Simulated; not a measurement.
Base system: NbN in the rock salt structure (space group Fm-3m, No. 225; a = 4.412 Å; relaxed with 0.1 eV smearing). Axes: x, y, z lie along the cube axes.

Method: r2SCAN (plane waves to 500 eV, PAW, scalar-relativistic without spin-orbit coupling), earlier PAW set.

Perturbation: the cell is stretched by 3.74 % along y with no lateral relaxation; the atoms relax in the strained cell.

What does the calculation give for the stress and energy relative to the base after the change?

The stress (xx, yy, zz, yz, xz, xy; compression positive) comes out as (-5.0, -20.0, -5.0, 0.0, 0.0, 0.0) GPa; the energy goes up by 27 meV/atom.

Stability against distortions was not tested. The final runs are not spin-polarised.

The program is an electronic-structure code.
